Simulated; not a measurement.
System: interstitial O in TiSi2 (Cmcm) (neutral cell). Level of theory: PBE, PAW (plane waves to 420 eV).

Settings: 72 host sites, the relaxed PBE lattice, a 2×1×2 k-point mesh shifted by half a step along a and c, smearing 0.10 eV, spin-restricted, no image-charge correction. Static, classical nuclei. Sites that were not tried may lie lower. The start lies 0.19 eV above the lowest site run (PBE).

Barriers: single points on a 3×2×4 k-point mesh shifted by half a step at the bands' geometries.

The step: a concerted move, in which O travels most. Atoms about the jump, Cartesian Å from the middle of the jump, before and after:

```json
[
 {"atom": "O1", "x0": "-0.07", "y0": "-0.66", "z0": "0.00", "x1": "0.07", "y1": "0.66", "z1": "0.00"},
 {"atom": "Si2", "x0": "-1.73", "y0": "-0.55", "z0": "0.00", "x1": "-1.33", "y1": "-0.50", "z1": "0.00"},
 {"atom": "Ti3", "x0": "0.54", "y0": "0.11", "z0": "1.83", "x1": "0.49", "y1": "0.04", "z1": "1.95"},
 {"atom": "Ti4", "x0": "0.54", "y0": "0.11", "z0": "-1.83", "x1": "0.49", "y1": "0.04", "z1": "-1.95"},
 {"atom": "Si5", "x0": "0.49", "y0": "2.15", "z0": "0.00", "x1": "0.39", "y1": "2.34", "z1": "0.00"},
 {"atom": "Si6", "x0": "2.41", "y0": "-0.46", "z0": "0.00", "x1": "2.27", "y1": "-0.66", "z1": "0.00"},
 {"atom": "Ti7", "x0": "0.38", "y0": "-2.72", "z0": "0.00", "x1": "0.45", "y1": "-2.72", "z1": "0.00"},
 {"atom": "Si8", "x0": "-1.31", "y0": "2.07", "z0": "-1.78", "x1": "-1.39", "y1": "2.16", "z1": "-1.87"},
 {"atom": "Si9", "x0": "-1.31", "y0": "2.07", "z0": "1.78", "x1": "-1.39", "y1": "2.16", "z1": "1.87"},
 {"atom": "Si10", "x0": "-1.44", "y0": "-2.23", "z0": "1.85", "x1": "-1.33", "y1": "-2.10", "z1": "1.77"},
 {"atom": "Si11", "x0": "-1.44", "y0": "-2.23", "z0": "-1.85", "x1": "-1.32", "y1": "-2.10", "z1": "-1.77"},
 {"atom": "Ti12", "x0": "-3.14", "y0": "0.11", "z0": "-1.86", "x1": "-3.09", "y1": "0.11", "z1": "-1.79"},
 {"atom": "Ti13", "x0": "-3.14", "y0": "0.11", "z0": "1.86", "x1": "-3.09", "y1": "0.11", "z1": "1.79"},
 {"atom": "Si14", "x0": "-3.10", "y0": "2.10", "z0": "0.00", "x1": "-3.10", "y1": "2.09", "z1": "0.00"}
]
```

Problem. Give the saddle-point geometry and the barrier.

Solution. 
```
atom      x      y      z
----  -----  -----  -----
O1    -0.14   0.01   0.01
Si2   -1.69  -0.57   0.01
Ti3    0.50   0.07   1.92
Ti4    0.50   0.07  -1.91
Si5    0.48   2.18   0.01
Si6    2.34  -0.59   0.01
Ti7    0.44  -2.75   0.01
Si8   -1.35   2.07  -1.81
Si9   -1.35   2.07   1.83
Si10  -1.37  -2.16   1.82
Si11  -1.37  -2.16  -1.80
Ti12  -3.17   0.08  -1.85
Ti13  -3.17   0.08   1.86
Si14  -3.09   2.05   0.01
```
It lies 0.57 eV above the start and 0.76 eV above the end. The saddle point's order was not checked, and it lies on a symmetry element of the cell, where a band can be held.
